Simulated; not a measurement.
Consider PbS in the rock salt structure (space group Fm-3m, No. 225; a = 5.8450 Å). Axes: x, y, z lie along the cube axes.

Level of theory: plane-wave PAW DFT at the LDA level (unnamed code 420 eV), no spin-orbit coupling.

Before the change:

```
Quantity                        Result
-----------------------------  -------
Band gap                       0.06 eV
Pressure                       0.0 GPa
Shortest interatomic distance  2.923 Å
```

The change: a pure shear with ε_xy = ε_yx = 0.0057, atoms relaxed at fixed cell.

**Question.** What does the calculation give for the band gap, pressure, energy relative to the base and shortest interatomic distance after the change?

**Answer.** The band gap shrinks from 0.06 eV to about 0.01 eV, nearly closed; the pressure (mean of the normal stresses, compression positive) is still 0.0 GPa; the energy hardly moves; the shortest interatomic distance remains 2.923 Å.

With Pb present, leaving out spin-orbit coupling can change the band edges. The cells carry an imposed strain or load. No phonon test of stability was made. All final runs are without spin polarisation. A zero or small gap of PbS can be the functional's error rather than a property of the material.
